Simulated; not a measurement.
The parent structure is CdTe (space group P3_121, No. 152; a = 4.524 Å, c = 10.262 Å; a cell from a computed database, its experimental status unchecked). Axes: x lies along a and z along c of the hexagonal cell.

Perturbation: biaxial strain −2.73 %, plane normal [001], relaxed out of plane (Cartesian); in-plane vectors clamped, the third vector and the atoms free.

Levels (PAW): PBEsol (420 eV, no spin-orbit coupling); r2SCAN (500 eV, spin-orbit coupling left out); HSE06 (420 eV, no spin-orbit coupling).

One geometry, relaxed with PBEsol, under each level:

```tsv
level	band gap	lowest conduction level above the VBM at special points	pressure
PBEsol	0.30 eV	Γ 0.30 eV; K 0.91 eV; M 0.92 eV; L 1.07 eV	0.81 GPa
r2SCAN	0.91 eV	Γ 0.91 eV; K 1.33 eV; M 1.29 eV; L 1.48 eV	2.86 GPa
HSE06	(withheld)	(withheld)	–
```

Question: Give the withheld HSE06 results.

Answer: 
- HSE06, band gap: 1.16 eV
- HSE06, lowest conduction level above the VBM at special points: Γ 1.16 eV; K 1.69 eV; M 1.59 eV

Single points use the geometry relaxed with PBEsol. Their cutoffs differ, which shifts pressures a little. The hybrid gap comes from the SCF mesh plus the semilocal run's edge points and a few special points and is an upper bound. With Te present, leaving out spin-orbit coupling can change the band edges. No phonon test of stability was made. This is not the structure that CdTe has at room temperature and ambient pressure.
